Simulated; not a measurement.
**YN, response to strain**

Take YN in the rock salt structure (space group Fm-3m, No. 225; a = 4.906 Å) as the base. Axes: x, y, z lie along the cube axes.

Strains are applied to the cell and any free atomic positions relax; under biaxial strain the out-of-plane vector relaxes too.

The values are results of PBE, without spin-orbit coupling, not measurements.

Candidates:
(a) biaxial strain +3.00 %, plane normal [001], relaxed out of plane
(b) biaxial strain −3.00 %, plane normal [001], relaxed out of plane
(c) biaxial strain +1.00 %, plane normal [001], relaxed out of plane
(d) biaxial strain +2.00 %, plane normal [001], relaxed out of plane
(e) biaxial strain −2.00 %, plane normal [001], relaxed out of plane

Notes on the quantities. energy relative to the base: free energy F.

Q: Order them by energy relative to the base, lowest first.

A: (c) biaxial strain +1.00 %, plane normal [001], relaxed out of plane (+3.1 meV/atom), (d) biaxial strain +2.00 %, plane normal [001], relaxed out of plane (+12 meV/atom), (e) biaxial strain −2.00 %, plane normal [001], relaxed out of plane (+14 meV/atom), (a) biaxial strain +3.00 %, plane normal [001], relaxed out of plane (+26 meV/atom), (b) biaxial strain −3.00 %, plane normal [001], relaxed out of plane (+33 meV/atom)

No phonon test of stability was made. The final runs are not spin-polarised.
